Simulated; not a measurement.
```yaml
crystal:
  lattice:
    - [9.85643, 0.00000, 0.00000]
    - [-4.92822, 8.53592, 0.00000]
    - [0.00000, 0.00000, 32.69000]
  atoms:
    - { symbol: Se, position: [0.21881, 0.10702, 0.28203] }
    - { symbol: Se, position: [0.22169, 0.44170, 0.28135] }
    - { symbol: Se, position: [0.22001, 0.77831, 0.28135] }
    - { symbol: Se, position: [0.55664, 0.11046, 0.28056] }
    - { symbol: Se, position: [0.55382, 0.44336, 0.28056] }
    - { symbol: Se, position: [0.55830, 0.77999, 0.28135] }
    - { symbol: Se, position: [0.89298, 0.11180, 0.28203] }
    - { symbol: Se, position: [0.88954, 0.44618, 0.28056] }
    - { symbol: Se, position: [0.88820, 0.78119, 0.28203] }
    - { symbol: W, position: [0.11369, 0.22195, 0.33401] }
    - { symbol: W, position: [0.11166, 0.55516, 0.33214] }
    - { symbol: W, position: [0.10826, 0.88631, 0.33401] }
    - { symbol: W, position: [0.44369, 0.22007, 0.33207] }
    - { symbol: W, position: [0.44484, 0.55650, 0.33214] }
    - { symbol: W, position: [0.44350, 0.88834, 0.33214] }
    - { symbol: W, position: [0.77993, 0.22362, 0.33207] }
    - { symbol: W, position: [0.77638, 0.55631, 0.33207] }
    - { symbol: W, position: [0.77805, 0.89174, 0.33401] }
    - { symbol: Se, position: [0.22668, 0.10720, 0.38729] }
    - { symbol: Se, position: [0.22622, 0.44955, 0.38676] }
    - { symbol: Se, position: [0.22334, 0.77378, 0.38676] }
    - { symbol: Se, position: [0.55983, 0.11098, 0.38389] }
    - { symbol: Se, position: [0.55115, 0.44017, 0.38389] }
    - { symbol: Se, position: [0.55045, 0.77666, 0.38676] }
    - { symbol: Se, position: [0.89280, 0.11948, 0.38729] }
    - { symbol: Se, position: [0.88902, 0.44885, 0.38389] }
    - { symbol: Se, position: [0.88052, 0.77332, 0.38729] }
    - { symbol: Y, position: [0.06169, 0.81654, 0.46074] }
    - { symbol: Y, position: [0.18346, 0.24516, 0.46074] }
    - { symbol: Y, position: [0.33333, 0.66667, 0.46296] }
    - { symbol: Y, position: [0.47284, 0.10660, 0.46625] }
    - { symbol: Y, position: [0.63375, 0.52716, 0.46625] }
    - { symbol: Y, position: [0.75484, 0.93831, 0.46074] }
    - { symbol: Y, position: [0.89340, 0.36625, 0.46625] }
    - { symbol: Y, position: [0.00000, 0.00000, 0.54439] }
    - { symbol: Y, position: [0.14301, 0.43045, 0.54685] }
    - { symbol: Y, position: [0.28745, 0.85699, 0.54685] }
    - { symbol: Y, position: [0.42617, 0.28824, 0.54767] }
    - { symbol: Y, position: [0.56955, 0.71255, 0.54685] }
    - { symbol: Y, position: [0.71176, 0.13793, 0.54767] }
    - { symbol: Y, position: [0.86207, 0.57383, 0.54767] }
    - { symbol: Y, position: [0.04762, 0.80952, 0.63200] }
    - { symbol: Y, position: [0.19048, 0.23810, 0.63200] }
    - { symbol: Y, position: [0.33333, 0.66667, 0.63248] }
    - { symbol: Y, position: [0.47619, 0.09524, 0.63217] }
    - { symbol: Y, position: [0.61905, 0.52381, 0.63217] }
    - { symbol: Y, position: [0.76190, 0.95238, 0.63200] }
    - { symbol: Y, position: [0.90476, 0.38095, 0.63217] }
    - { symbol: Y, position: [0.00000, 0.00000, 0.71476] }
    - { symbol: Y, position: [0.14286, 0.42857, 0.71511] }
    - { symbol: Y, position: [0.28571, 0.85714, 0.71511] }
    - { symbol: Y, position: [0.42857, 0.28571, 0.71493] }
    - { symbol: Y, position: [0.57143, 0.71429, 0.71511] }
    - { symbol: Y, position: [0.71429, 0.14286, 0.71493] }
    - { symbol: Y, position: [0.85714, 0.57143, 0.71493] }
```

All values below come from PBE+D3(BJ) (plane waves to 420 eV, PAW). Spin–orbit coupling is left out; with elements this heavy it can move edges by tenths of an eV. Its k-point mesh 4×4×1, Fermi–Dirac width 0.05 eV. A dipole correction is on.

Q: Name the layers and their stacking, and give its binding and band alignment.

A: Y-slab (√7×√7) on WSe2 (3×3), started at antiparallel, shifted by (2/3,1/3) (WSe2 trigonal-prismatic (1H); layers strained to one cell); the local minimum reached from a spacing of 2.9 Å, and another start can end elsewhere.
```
Quantity                                                                                                                                                                  Result
----------------------------------------------------------------------------------  --------------------------------------------------------------------------------------------
step of the vacuum level across the stack (top less bottom)                                                                                                             -0.71 eV
in-plane strain of Y-slab against the same thin slab relaxed alone                                                                                                        +5.1 %
interaction energy of the frozen layers                                                                                                                             -89.5 meV/Å²
interaction energy without the D3 term at this geometry                                                                                                             -48.8 meV/Å²
work functions of the lower and upper faces                                                                                                                     3.90 and 3.19 eV
estimate of the barrier from a rigid shift of the sheet's edges                     withheld, since binding this strong or this close can mix the sheet's bands with the metal's
work function of the free Y-slab face                                                                                                                                    3.22 eV
electron barrier by the Schottky–Mott rule, from the layers frozen as in the stack                                                                                      -0.24 eV
```
